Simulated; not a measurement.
BaF2 with two functionals, biaxial strain −4.44 %, plane normal [110], relaxed out of plane

The parent structure is BaF₂ in the fluorite structure (space group Fm-3m, No. 225; a = 6.2464 Å). Axes: x, y, z lie along the cube axes.

(Cell as relaxed with PBE.)

Levels (PAW): PBE (420 eV, no spin-orbit coupling); PBEsol (420 eV, without spin-orbit coupling).

Each level relaxes its own structure.

```
base                      PBE    PBEsol
-------------------  --------  --------
volume per atom      20.31 Å³  19.27 Å³
lattice parameter a   6.246 Å   6.137 Å
band gap              6.73 eV   6.83 eV
```

The change: biaxial strain −4.44 %, plane normal [110], relaxed out of plane (Cartesian); in-plane vectors clamped, the third vector and the atoms free.

| quantity | PBE | PBEsol |
|---|---|---|
| pressure (mean of the normal stresses, compression positive) | 3.06 GPa | [?] |
| energy relative to the base (free energy F) | +25 meV/atom | [?] |
| out-of-plane strain | +4.23 % | [?] |
| shortest interatomic distance | 2.617 Å | [?] |

**Question.** Given the PBE results, estimate those of PBEsol.

**Answer.** 
- pressure (mean of the normal stresses, compression positive), PBEsol: 3.40 GPa
- energy relative to the base (free energy F), PBEsol: +26 meV/atom
- out-of-plane strain, PBEsol: +4.30 %
- shortest interatomic distance, PBEsol: 2.575 Å

PBE's pressure lies 0.34 GPa below PBEsol's; PBE's energy relative to the base lies 1.2 meV/atom below PBEsol's; PBE's out-of-plane strain lies 0.078 % below PBEsol's; PBE's shortest interatomic distance lies 0.0413 Å above PBEsol's (1.6 %). Neither level is exact; PBEsol is the comparison here, not a measurement.

Whether these cells are dynamically stable was not tested.
